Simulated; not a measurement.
A set of cells, compared by their work function (top / bottom face where they differ).

Cell A: a slab of Zn (hcp, P6₃/mmc) cut along (0001), 24 atoms, hexagonal cell of 5.29 Å (24.2 Å²), symmetry P-3m1, 12.6 Å thick under 16 Å of vacuum, in-plane vectors held at the crystal's; planes from bottom to top: Zn4 × 6; all atoms within 0.5 Å of the crystal's sites, so no reconstruction; spin state with PBE: run without spin, k-point mesh 10×10×1.
```
CELL_PARAMETERS angstrom
      5.28860     0.00000     0.00000
     -2.64430     4.58006     0.00000
      0.00000     0.00000    28.59647
ATOMIC_POSITIONS crystal
  Zn 0.16667 0.33333 0.27950
  Zn 0.33333 0.16667 0.36771
  Zn 0.16667 0.33333 0.45588
  Zn 0.33333 0.16667 0.54412
  Zn 0.16667 0.33333 0.63229
  Zn 0.33333 0.16667 0.72050
  Zn 0.16667 0.83333 0.27950
  Zn 0.33333 0.66667 0.36771
  Zn 0.16667 0.83333 0.45588
  Zn 0.33333 0.66667 0.54412
  Zn 0.16667 0.83333 0.63229
  Zn 0.33333 0.66667 0.72050
  Zn 0.66667 0.33333 0.27950
  Zn 0.83333 0.16667 0.36771
  Zn 0.66667 0.33333 0.45588
  Zn 0.83333 0.16667 0.54412
  Zn 0.66667 0.33333 0.63229
  Zn 0.83333 0.16667 0.72050
  Zn 0.66667 0.83333 0.27950
  Zn 0.83333 0.66667 0.36771
  Zn 0.66667 0.83333 0.45588
  Zn 0.83333 0.66667 0.54412
  Zn 0.66667 0.83333 0.63229
  Zn 0.83333 0.66667 0.72050
```

Cell B: a stack of composition Zn24Hg3 built on Zn (hcp, P6₃/mmc) (0001), with 24 atoms on that crystal's sites, 27 atoms, hexagonal cell of 5.29 Å (24.2 Å²), symmetry P3m1, 17.2 Å thick under 14 Å of vacuum, in-plane vectors held at the crystal's, which may strain the added film; planes from bottom to top: Zn4 × 6 | Hg2 | Hg; spin state with PBE: run without spin, k-point mesh 10×10×1.
```
HgZn8
1.0
    5.28860     0.00000     0.00000
   -2.64430     4.58006     0.00000
    0.00000     0.00000    31.23303
Zn Hg
24 3
Direct
  0.16677   0.33355   0.25234
  0.33333   0.16666   0.33316
  0.16656   0.33311   0.41389
  0.33302   0.16651   0.49495
  0.16642   0.33283   0.57624
  0.33400   0.16700   0.65801
  0.16677   0.83323   0.25234
  0.33333   0.66667   0.33341
  0.16656   0.83344   0.41389
  0.33333   0.66667   0.49401
  0.16642   0.83358   0.57624
  0.33333   0.66667   0.65561
  0.66667   0.33333   0.25255
  0.83334   0.16666   0.33316
  0.66667   0.33333   0.41370
  0.83349   0.16651   0.49495
  0.66667   0.33333   0.57536
  0.83300   0.16700   0.65801
  0.66645   0.83323   0.25234
  0.83334   0.66667   0.33316
  0.66689   0.83344   0.41389
  0.83349   0.66698   0.49495
  0.66717   0.83358   0.57624
  0.83300   0.66600   0.65801
  0.00000   0.00000   0.74774
  0.33333   0.66667   0.80152
  0.66667   0.33333   0.75893
```

Plane-wave PAW calculations with the program, its default PAW set, cutoff 500 eV. The structures are at rest with PBE, within the held lattices; other levels are single points on them. Neutral cells; Fermi-Dirac smearing of at most 0.10 eV in the solids, energies taken to zero width. The lattices are those relaxed with PBE or held as stated, so at other levels the solids can be strained. Cell A is relaxed from a start prepared with the learned potential CHGNet, cell B from one without such preparation, till forces fall under 0.03 eV/Å. Cells are local rest points, mostly with their start's symmetry. The runs are scalar-relativistic, without spin-orbit coupling. No correction for cell size. A dispersion term ran beside these levels; it doesn't touch the electrons. Vacuum level less Fermi level; the slabs are metallic.

Task: What does r2SCAN give for the work function (top / bottom face where they differ) of each cell (eV)?

Result: 
```csv
cell,r2SCAN
A,4.18
B,4.23 / 4.16
```

With r2SCAN the top face's value of B exceeds that of A by 0.05 eV.
